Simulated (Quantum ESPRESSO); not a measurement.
Troubleshooting Quantum ESPRESSO: a failed run on Rh (Fm-3m, 1 atom in the cell). The aim is a self-consistent single point with DFT, PBE, plane waves, PseudoDojo standard norm-conserving (PBE) pseudopotentials.

Cell that was meant: a = 2.6293 Å, b = 2.6293 Å, c = 2.6293 Å, α = 60.00°, β = 60.00°, γ = 60.00°.

Part of the input:

```fortran
  occupations = 'smearing'
  smearing = 'fermi-dirac'
  degauss = 0.0036749
  mixing_beta = 0.5
/
&ELECTRONS
  conv_thr = 1.0d-10
/
ATOMIC_SPECIES
Rh   102.9055  Rh.upf
ATOMIC_POSITIONS {angstrom}
```

Output, abridged:

```
     This program is part of the open-source Quantum ESPRESSO suite
     for quantum simulation of materials; please cite

 %%%%%%%%%%%%%%%%%%%%%%%%%%%%%%%%%%%%%%%%%%%%%%%%%%%%%%%%%%%%%%%%%%%%%%%%%%%%%%
     Error in routine  read_namelists (1):
      bad line in namelist &system: "  mixing_beta = 0.5" (error could be in the previous line)
 %%%%%%%%%%%%%%%%%%%%%%%%%%%%%%%%%%%%%%%%%%%%%%%%%%%%%%%%%%%%%%%%%%%%%%%%%%%%%%

     stopping ...
```

Question: From the messages shown, name the fault and mend the input.

Answer: The fault is a keyword in the wrong namelist. Each namelist knows its own keys alone. To fix it, move mixing_beta from &SYSTEM to &ELECTRONS. The program stopped before any SCF iteration.

The sound input it was made from differs as follows (other fixes are possible):
```diff
   degauss = 0.0036749
-  mixing_beta = 0.5
 /
 &ELECTRONS
   conv_thr = 1.0d-10
+  mixing_beta = 0.5
 /
```

With that input, the run converged in 9 iterations: free energy E − TS -3191.5075 eV; Fermi level (on the code's own zero) 24.70 eV; pressure 29.16 GPa (DFT, PBE, plane waves, PseudoDojo standard norm-conserving (PBE) pseudopotentials).

On the sound input: the starting cell comes from a database of computed structures (which also holds hypothetical and non-ambient phases and stackings), without a prior relaxation at this level. Its lattice was rescaled by a random factor within 2.5 % of one. Spin polarisation is off. With a pressure of about 29 GPa the cell is away from its equilibrium volume at this level.
